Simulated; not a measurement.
Substrate model: beta-cristobalite SiO2(111) with single silanols, 2x2 cell, lowest Si atoms H-capped and held; cell 10.3 x 10.3 Å at 60°; in-plane lattice constant set by hand; about 7 Å thick over the host's atoms, 24 atoms held. Calculation: PBE-D3(BJ) (plane waves to 420 eV, PAW). k mesh 1 x 1 x 1. The slab states were run without spin polarisation. Slab thickness, cell and mesh are as stated and are not converged limits. All energies are electronic energies at 0 K, without vibrations. Each state was relaxed from one prepared geometry.

One HCl a cell is brought to beta-cristobalite SiO2(111) with single silanols. Relaxed result near the molecule:

| atom | x (Å) | y (Å) | z (Å) |
|---|---|---|---|
| Si(5) | 4.821 | 6.052 | 6.614 |
| Si(12) | 7.416 | 4.544 | 7.626 |
| O(27) | 3.360 | 5.617 | 7.161 |
| O(29) | 5.930 | 5.278 | 7.568 |
| O(48) | 4.797 | 8.562 | 9.149 |
| O(50) | 7.717 | 4.076 | 9.159 |
| H(51) | 7.123 | 4.359 | 9.872 |
| H(53) | 3.038 | 4.559 | 9.745 |
| Cl(b0) | 5.079 | 5.425 | 10.607 |
| H(b1) | 5.331 | 5.525 | 9.317 |

Problem. What is the adsorption energy against the free HCl and the slab before, and how much of it is dispersion?

Solution. -0.33 eV (negative: bound); the D3 term gives -0.19 eV of it. Its closest contacts to the rest of the cell: H(b1)...O(29) 1.87 Å, H(b1)...H(51) 2.21 Å, Cl(b0)...H(53) 2.38 Å.

The cristobalite slab is an idealised model of a hydroxylated silica surface, not a relaxed bulk phase. This adsorbed start lies 0.25 eV over the lowest one found with the same atoms.
